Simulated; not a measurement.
**TlBr: energy against volume**

TlBr (CsCl type, Pm-3m, 33.294 Å³/atom at rest, cube axes along x, y and z) under an equal strain ε along all three axes. PBE in a plane-wave DFT program (PAW, default set), 420 eV, 8×8×8 Γ-centred mesh, Fermi-Dirac smearing 0.05 eV; ions are relaxed within the symmetry of each cell.

Here V stands for volume and E for E less E0.

```csv
volume (Å³/atom),E less E0 (meV/atom),pressure (GPa)
30.387,?,?
31.336,7.91,1.38
31.818,4.34,0.99
32.305,1.87,0.63
32.797,0.45,0.30
33.294,0.00,-0.01
33.796,0.47,-0.29
34.303,1.80,-0.55
34.815,3.95,-0.79
35.332,6.85,-1.01
```

**Question.** Using the third-order Birch-Murnaghan form, a cubic in V^(-2/3), estimate the missing E at V = 30.387 from the other rows, showing the fit.

**Answer.** With u = V^(-2/3) - 0.0967, the rows have u = 0.0039092, 0.0028905, 0.0018871, 0.0008987, -0.0000750, -0.0010343, -0.0019792, -0.0029102, -0.0038273. Least squares gives E = 0.000 + 52.4·u + 492643·u² + 2950505·u³. Residuals (row less fit): 0.000, 0.001, -0.003, 0.003, 0.001, 0.000, -0.003, 0.003, 0.000; standard error 0.003 (degrees of freedom: 5). Its minimum lies at u = -0.0000532, so V0 = (0.0966468)^(-3/2) = 33.28. There d²E/du² = 984300, so B0 = (4/9) × 33.28^(-7/3) × 984300 × 0.160218 = 19.7 GPa (the last factor turns the table's units into GPa). At the withheld row, u = 0.0059931, so E = 0.000 + 52.4 × 0.0059931 + 492643 × 0.0059931² + 2950505 × 0.0059931³ = 18.644 meV/atom. The calculation gives 18.63 meV/atom, 0.014 meV/atom below the prediction (0.1 % of the range of E in the table). The row lies outside the fitted rows, so this is an extrapolation. The fitted rows scatter only by rounding.

The primitive cell can neither tilt nor turn polar against its symmetry, as such crystals can under strain. Other structures, which can take over under pressure, weren't tried. Rows are the converged runs of the series near zero and its far end; series whose fitted rows scatter by over a few per cent of the range, as at a crossing or softening among them, aren't shown in this form.
